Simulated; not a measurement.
AgCl: response to strain

The reference is AgCl in the rock salt structure (space group Fm-3m, No. 225; a = 5.611 Å). Axes: x, y, z lie along the cube axes.

Strains are applied to the cell and any free atomic positions relax; under biaxial strain the out-of-plane vector relaxes too.

Method: PBE, no spin-orbit coupling.

Notes on the quantities. energy relative to the base: free energy F.

```tsv
biaxial strain, plane normal [111], relaxed out of plane (%)	energy relative to the base (meV/atom)
0	0.0
0.42	0.1
0.83	0.3
1.25	0.7
1.67	1.2
2.08	?
2.5	2.7
```

Problem. Fit ΔE = Aε² + Bε³ (ε in %) to the rows shown and predict the withheld row.

Solution. Least squares on the printed values gives A = 0.444 and B = -0.0050 meV/atom (largest residual 0.0 meV/atom); this predicts 1.9 meV/atom, and the run gives 1.9 meV/atom, in agreement.

Whether these cells are dynamically stable was not tested.
